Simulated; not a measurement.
K3P: pressure series

The reference is K3P (space group P6_3/mmc, No. 194; a = 5.6746 Å, c = 10.0338 Å).

Cell and atoms are relaxed at each pressure.

All numbers come from r2SCAN (PAW; 500 eV plane waves; no spin-orbit coupling).

| change | band gap | electron mass | lattice parameter a | smallest direct gap |
|---|---|---|---|---|
| base | 0.61 eV | 0.15 mₑ along c, 0.20 mₑ across (at Γ) | 5.675 Å | 0.71 eV |
| pressure −2 GPa | 0.33 eV | 0.098 mₑ along c, 0.13 mₑ across (at Γ) | 6.050 Å | 0.34 eV |
| pressure −1 GPa | 0.50 eV | 0.13 mₑ along c, 0.18 mₑ across (at Γ) | 5.814 Å | 0.56 eV |
| pressure 0.9 GPa | 0.69 eV | 0.16 mₑ along c, 0.22 mₑ across (at Γ) | 5.583 Å | 0.80 eV |
| pressure 2.1 GPa | 0.77 eV | 0.17 mₑ along c, 0.24 mₑ across (at Γ) | 5.485 Å | 0.91 eV |
| pressure 4.5 GPa | 0.88 eV | 0.19 mₑ along c, 0.27 mₑ across (at Γ) | 5.340 Å | 1.07 eV |
| pressure 9 GPa | 1.01 eV | 0.23 mₑ along c, 0.31 mₑ across (at Γ) | 5.153 Å | 1.27 eV |
| pressure 15 GPa | [?] | [?] | [?] | [?] |
| pressure 22.5 GPa | 1.13 eV | 0.29 mₑ along c, 0.39 mₑ across (at Γ) | 4.826 Å | 1.54 eV |
| pressure 30 GPa | 1.13 eV | 0.32 mₑ along c, 0.42 mₑ across (at Γ) | 4.705 Å | 1.58 eV |

Complete the table.


- pressure 15 GPa, band gap: 1.10 eV
- pressure 15 GPa, electron mass: 0.26 mₑ along c, 0.35 mₑ across (at Γ)
- pressure 15 GPa, lattice parameter a: 4.982 Å
- pressure 15 GPa, smallest direct gap: 1.42 eV

Load acts through the strain it causes; cell and atoms are relaxed under it. Effective masses come from finite differences of ±0.01 Å⁻¹. No phonon test of stability was made. Competing high-pressure phases were not computed.
